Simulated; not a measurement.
ZnTe (F-43m) under hydrostatic pressure: hole conductivity mass by PBEsol with spin-orbit coupling, rigid bands (plane waves, PAW). The unloaded cell, whose axes the loads refer to:

ZnTe is modelled in the cubic space group F-43m (No. 216), the zinc blende structure, Pearson symbol cF8. Lattice parameters: a = b = c = 6.066 Å, α = β = γ = 90.00°. Zn on 4b has 4 Te at 2.627 Å (tetrahedral). Te on 4d is coordinated by 4 Zn at 2.627 Å (tetrahedral). (Neighbours: up to the widest gap in distance over summed covalent radii, below 1.35, at either atom; cation-cation and far metal-metal contacts left out.)
(The calculation used a cell of 2 atoms; values per cell refer to that cell.)

| hydrostatic pressure (GPa) | volume per atom (Å³) | hole conductivity mass (mₑ) |
|---|---|---|
| -2 | 29.16 | 0.496 |
| 0 | 27.90 | 0.459 |
| 2 | 26.90 | ? |
| 5 | 25.71 | 0.401 |
| 10 | 24.19 | 0.365 |

Fit a straight line to ln(hole conductivity mass) against the load over the rows given, and predict the row at 2 GPa.

The means are x̄ = 3.250 GPa and ȳ = -0.8504; Σ(x − x̄)(y − ȳ) = -2.190 and Σ(x − x̄)² = 86.75, so the slope is -2.52 % per GPa, and the rows given lie within 1.9 % of the line. At 2 GPa the line gives 0.441 mₑ; the calculation gives 0.432 mₑ, 2.1 % from it.

Masses are for dilute carriers at 300 K, harmonic means over directions unless an axis is named. Stresses and pressures are the targets of the relaxation. The structure type is held at every load. Geometry: cell and atoms relaxed with PBEsol.
